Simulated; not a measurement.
AlP (F-43m), the program with PBE with spin-orbit coupling, rigid bands: Condition of this run: functional PBE, cell relaxed with it. band gap 1.61 eV, N_c = 1.84e19 cm⁻³ and N_v = 5.70e19 cm⁻³ at 300 K, conductivity masses of 0.348 mₑ (electrons) and 0.707 mₑ (holes). Take k_BT = 0.02585 eV.

What built-in voltage has an abrupt junction with N_A = 1e16 and N_D = 1e17 cm⁻³, all dopants ionised?

V_bi = E_g/e − (k_BT/e) ln(N_c N_v/(N_A N_D)) = 1.61 − 0.02585 × 13.86 = 1.25 V. It follows the computed gap one for one.

Find the intrinsic carrier density and the intrinsic Fermi level.

n_i = √(N_c N_v) exp(−E_g/2k_BT) = 3.24e19 × exp(−31.14) = 9.7e5 cm⁻³. The level lies (k_BT/2) ln(N_v/N_c) = 15 meV from mid-gap (positive towards the conduction band). Each 0.1 eV added to the gap lowers n_i by a factor of 6.9.

A film of it is 8 nm thick. Estimate the confinement energies in an infinite well.

ħ²π²/(2m t²) = 0.376 eV·nm²/(m/mₑ × t²) gives 16.9 meV for electrons and 8.31 meV for holes, so the gap would widen to about 1.64 eV. Finite barriers and nonparabolic bands lower this, and with several valleys or bands the heaviest mass along the normal sets the lowest level, not this average.

Rigid, parabolic bands with the computed gap, which PBE puts well below the real one: in real AlP the built-in voltage is higher and n_i lower by orders of magnitude; masses take one relaxation time for all states.
